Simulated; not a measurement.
For L1₂ (Cu3Au-type) Pt3Co, LDA (PAW) gives:

```
Quantity                                 Value
------------------------------  --------------
equilibrium lattice constant a         3.801 Å
bulk modulus B0                        288 GPa
magnetic moment on Co                  1.80 μB
```

Task: What does PBE0 (plane waves, PAW) give for the same quantities?

Result: 
- lattice constant a: 3.882 Å (grows by 2.1 %)
- bulk modulus: 219 GPa (shrinks by 24 %)
- magnetic moment on Co: 2.49 μB (rises by 0.69 μB)

Changes are worked out from the printed values. PBE0 tends to exaggerate the moments of metallic magnets such as this one, so its larger moment is no sign of a better description.

Unless a cell is named, each level is at its own relaxed cell (LDA 13.73, PBE0 14.62 Å³/atom).

Levels without +SOC leave out spin–orbit coupling, which shifts energies and cells of such heavy elements.

Spin-polarised runs: LDA (parallel moments), PBE0 (parallel moments).

The program's density-functional and Hartree–Fock values are scalar-relativistic unless marked +SOC, with PAW data made under PBE.
